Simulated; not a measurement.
A structure of La(Sc,Lu)O3 alloy cell La2LuScO6 (GdFeO3-type perovskite start) off equilibrium:

```
CELL_PARAMETERS angstrom
     -5.93873     0.00000    -5.77888
      5.93655     0.00000    -5.77664
     -0.00109    -8.26939    -5.77776
ATOMIC_POSITIONS crystal
  La 0.34420 0.88259 0.75000
  La 0.84504 0.40282 0.75000
  La 0.15328 0.60669 0.25373
  La 0.65701 0.11042 0.24627
  La 0.14040 0.09313 0.25253
  La 0.64293 0.59566 0.24747
  La 0.36090 0.41675 0.75000
  La 0.85588 0.89093 0.75000
  Sc 0.49576 0.49684 0.00290
  Lu 0.00301 0.00285 0.99740
  Sc 0.99918 0.49930 0.00161
  Lu 0.50132 0.00041 0.99843
  Sc 0.25079 0.75091 0.49839
  Lu 0.74975 0.24884 0.50157
  Sc 0.74867 0.74974 0.49710
  Lu 0.25041 0.25026 0.50260
  O  0.47192 0.77065 0.55596
  O  0.97153 0.27587 0.56122
  O  0.02231 0.72234 0.45163
  O  0.53476 0.23479 0.42992
  O  0.33085 0.53795 0.43929
  O  0.83119 0.02362 0.44161
  O  0.16816 0.96500 0.56009
  O  0.66895 0.47447 0.55753
  O  0.97825 0.77508 0.93991
  O  0.47647 0.28199 0.94248
  O  0.52280 0.71523 0.05839
  O  0.02014 0.22723 0.06071
  O  0.21468 0.91470 0.07008
  O  0.72394 0.42397 0.04837
  O  0.27788 0.57661 0.94404
  O  0.78275 0.08709 0.93878
  O  0.68965 0.65515 0.75000
  O  0.22002 0.15732 0.75000
  O  0.79504 0.84121 0.25341
  O  0.29845 0.34462 0.24659
  O  0.40397 0.95089 0.25535
  O  0.90932 0.45624 0.24465
  O  0.09570 0.55422 0.75000
  O  0.59277 0.03559 0.75000
```

Method: PBE (plane waves to 420 eV, PAW). Spin–orbit coupling is left out. Its k-point mesh 3×3×3, Fermi–Dirac width 0.01 eV.

Question: What forces act on the atoms (eV/Å, in the order given), and what is the pressure?

Answer: 
```json
[
 {"atom": "La1", "Fx": "0.008", "Fy": "0.000", "Fz": "-0.036"},
 {"atom": "La2", "Fx": "-0.093", "Fy": "0.000", "Fz": "0.012"},
 {"atom": "La3", "Fx": "-0.020", "Fy": "0.028", "Fz": "0.060"},
 {"atom": "La4", "Fx": "-0.020", "Fy": "-0.028", "Fz": "0.060"},
 {"atom": "La5", "Fx": "-0.033", "Fy": "0.028", "Fz": "-0.052"},
 {"atom": "La6", "Fx": "-0.033", "Fy": "-0.028", "Fz": "-0.052"},
 {"atom": "La7", "Fx": "-0.023", "Fy": "0.000", "Fz": "0.101"},
 {"atom": "La8", "Fx": "0.064", "Fy": "0.000", "Fz": "-0.011"},
 {"atom": "Sc9", "Fx": "0.013", "Fy": "-0.053", "Fz": "-0.024"},
 {"atom": "Lu10", "Fx": "-0.026", "Fy": "0.046", "Fz": "0.022"},
 {"atom": "Sc11", "Fx": "0.001", "Fy": "-0.003", "Fz": "-0.020"},
 {"atom": "Lu12", "Fx": "-0.004", "Fy": "-0.002", "Fz": "0.012"},
 {"atom": "Sc13", "Fx": "0.001", "Fy": "0.003", "Fz": "-0.020"},
 {"atom": "Lu14", "Fx": "-0.004", "Fy": "0.002", "Fz": "0.012"},
 {"atom": "Sc15", "Fx": "0.013", "Fy": "0.053", "Fz": "-0.024"},
 {"atom": "Lu16", "Fx": "-0.026", "Fy": "-0.046", "Fz": "0.022"},
 {"atom": "O17", "Fx": "0.029", "Fy": "0.013", "Fz": "0.060"},
 {"atom": "O18", "Fx": "0.105", "Fy": "-0.037", "Fz": "-0.014"},
 {"atom": "O19", "Fx": "-0.005", "Fy": "-0.033", "Fz": "-0.113"},
 {"atom": "O20", "Fx": "-0.071", "Fy": "0.114", "Fz": "0.024"},
 {"atom": "O21", "Fx": "0.115", "Fy": "0.007", "Fz": "-0.101"},
 {"atom": "O22", "Fx": "-0.177", "Fy": "-0.017", "Fz": "0.195"},
 {"atom": "O23", "Fx": "-0.149", "Fy": "-0.010", "Fz": "0.134"},
 {"atom": "O24", "Fx": "0.218", "Fy": "0.012", "Fz": "-0.229"},
 {"atom": "O25", "Fx": "-0.149", "Fy": "0.010", "Fz": "0.134"},
 {"atom": "O26", "Fx": "0.218", "Fy": "-0.012", "Fz": "-0.229"},
 {"atom": "O27", "Fx": "-0.177", "Fy": "0.017", "Fz": "0.195"},
 {"atom": "O28", "Fx": "0.115", "Fy": "-0.007", "Fz": "-0.101"},
 {"atom": "O29", "Fx": "-0.071", "Fy": "-0.114", "Fz": "0.024"},
 {"atom": "O30", "Fx": "-0.005", "Fy": "0.033", "Fz": "-0.113"},
 {"atom": "O31", "Fx": "0.029", "Fy": "-0.013", "Fz": "0.060"},
 {"atom": "O32", "Fx": "0.105", "Fy": "0.037", "Fz": "-0.014"},
 {"atom": "O33", "Fx": "0.059", "Fy": "0.000", "Fz": "0.015"},
 {"atom": "O34", "Fx": "0.085", "Fy": "0.000", "Fz": "-0.135"},
 {"atom": "O35", "Fx": "-0.058", "Fy": "-0.263", "Fz": "0.072"},
 {"atom": "O36", "Fx": "-0.058", "Fy": "0.263", "Fz": "0.072"},
 {"atom": "O37", "Fx": "-0.071", "Fy": "-0.232", "Fz": "-0.075"},
 {"atom": "O38", "Fx": "-0.071", "Fy": "0.232", "Fz": "-0.075"},
 {"atom": "O39", "Fx": "0.130", "Fy": "0.000", "Fz": "0.011"},
 {"atom": "O40", "Fx": "0.042", "Fy": "0.000", "Fz": "0.141"}
]
```

Pressure: 0.58 GPa.
